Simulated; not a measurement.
## Computed paths: interstitial Be in 4H silicon carbide, charge state +2

Defect migration in 4H silicon carbide: interstitial Be, charge state +2. Computed with PBE, PAW (plane waves to 420 eV).

Settings: 72 host sites, the relaxed PBE lattice, the Γ point alone, smearing 0.01 eV, spin-restricted, no image-charge correction. No zero-point or tunnelling terms. The charge state is imposed; whether it is stable for some Fermi level was not computed. Sites that were not tried may lie lower.

Barriers: single points on a 2×2×2 k-point mesh shifted by half a step along c at the bands' geometries (they differ from the bands' own by up to 0.14 eV, and are uncertain by about as much).

```
Route                           Start site over the lowest site run (eV)  Hop (Å)  Forward barrier (eV)  Backward barrier (eV)                               Neighbours at the start                                                                                            Neighbours at the saddle                        Saddle order  Forward, on the band's own sampling (eV)
------------------------------  ----------------------------------------  -------  --------------------  ---------------------  ----------------------------------------------------  ------------------------------------------------------------------------------------------------------------------  ----------------------------------  ----------------------------------------
Be moves alone to another site                                      0.00     3.10                  2.42                   2.42  3 C at 1.83, C at 1.84; 3 Si at 2.29, 3 Si at 2.30 Å  C at 2.00, C at 2.03, C at 2.10, C at 2.17, C at 2.25, C at 2.28; Si at 2.02, Si at 2.05, Si at 2.07, Si at 2.15 Å  not checked, on a symmetry element                                      2.50
Be moves alone to another site                                      0.00     2.80                  2.47                   1.67  3 C at 1.83, C at 1.84; 3 Si at 2.29, 3 Si at 2.30 Å                                                                 3 C at 1.91, 2 C at 2.43, C at 2.44; 3 Si at 2.00 Å  not checked, on a symmetry element                                      2.55
Be moves alone to another site                                      0.00     2.88                  2.48                   1.68  3 C at 1.83, C at 1.84; 3 Si at 2.29, 3 Si at 2.30 Å                                                                3 C at 1.97, 3 C at 2.32; 3 Si at 2.01, Si at 2.24 Å  not checked, on a symmetry element                                      2.56
```

Paths come from nudged elastic bands with a climbing image.  A band can be held on a symmetry element, so unchecked saddle points there may be too high. A further band (Be moves alone to another site, 3.09 Å) gave 1.08 eV forward on its own sampling, 1.83 eV above the lowest site run, but a shoulder points to a second hump between its images, so it is not taken as a result.
